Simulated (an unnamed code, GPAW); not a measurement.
An unnamed-code input for a self-consistent single point of VOF (R-3m, 6 atoms in the cell) (DFT, LDA (PW92), plane waves, PAW files made with PBE):

Unnamed-code input:
```yaml
# VOF
crystal:
  lattice:
    - [1.72039500, 0.99327100, 6.02031000]
    - [-1.72039500, 0.99327100, 6.02031000]
    - [0.00000000, -1.98654100, 6.02031000]
  atoms:
    - { symbol: V, position_ang: [0.00000000, 0.00000024, 4.32487030], spin: 2.0 }
    - { symbol: V, position_ang: [0.00000000, 0.00000076, 13.73605970], spin: 2.0 }
    - { symbol: O, position_ang: [0.00000000, 0.00000012, 2.25599077] }
    - { symbol: O, position_ang: [0.00000000, 0.00000088, 15.80493923] }
    - { symbol: F, position_ang: [-0.00000000, 0.00000037, 6.74310240] }
    - { symbol: F, position_ang: [-0.00000000, 0.00000063, 11.31782760] }
basis:
  ecutwfc: 420.0
kpoints:
  mp_grid:
    grid: [6, 6, 6]
hamiltonian:
  xc: lda
  pseudopotentials:
    paw: { folder: ./paw }
    kind: paw
magnetization:
  spin_polarized: true
scf:
  occupations:
    method: fermi_dirac
    width: 0.02
output:
  forces: true
  eigenvalues: true
  stress: true
```

Problem. Write the same calculation as an input for GPAW.

Solution. One input that does it (others would too):

```python
from ase import Atoms
from ase.units import GPa
from gpaw import GPAW, PW, FermiDirac

atoms = Atoms(['V', 'V', 'O', 'O', 'F', 'F'],
              cell=[[1.720395, 0.993271, 6.020310],
                    [-1.720395, 0.993271, 6.020310],
                    [0.000000, -1.986541, 6.020310]],
              positions=[[0.000000, 0.000000, 4.324870],
                         [0.000000, 0.000001, 13.736060],
                         [0.000000, 0.000000, 2.255991],
                         [0.000000, 0.000001, 15.804939],
                         [-0.000000, 0.000000, 6.743102],
                         [-0.000000, 0.000001, 11.317828]],
              pbc=True)

atoms.set_initial_magnetic_moments([2.0, 2.0, 0.0, 0.0, 0.0, 0.0])

calc = GPAW(spinpol=True,
            mode=PW(950),
            xc='LDA',
            kpts={'size': (6, 6, 6), 'gamma': True},
            occupations=FermiDirac(0.02),
            nbands=-6,
            convergence={'bands': -4},
            symmetry={'symmorphic': False, 'tolerance': 0.0005},
            maxiter=100)

atoms.calc = calc

energy = atoms.get_potential_energy()
print('Energy (eV):', round(energy, 6))
forces = atoms.get_forces()
print('Forces (eV/Ang):')
print(forces.round(5))
stress = atoms.get_stress()
print('Stress (GPa, Voigt):', (stress / GPa).round(4))
```

Basis settings and potentials, where a program has them, do not carry over. This input uses DFT LDA (Perdew-Wang 92), plane waves, GPAW PAW datasets LDA (gpaw-data 1.0.1). LDA parametrisations can differ slightly between programs.

The starting cell comes from a database of computed structures (which also holds hypothetical and non-ambient phases and stackings), without a prior relaxation at this level.
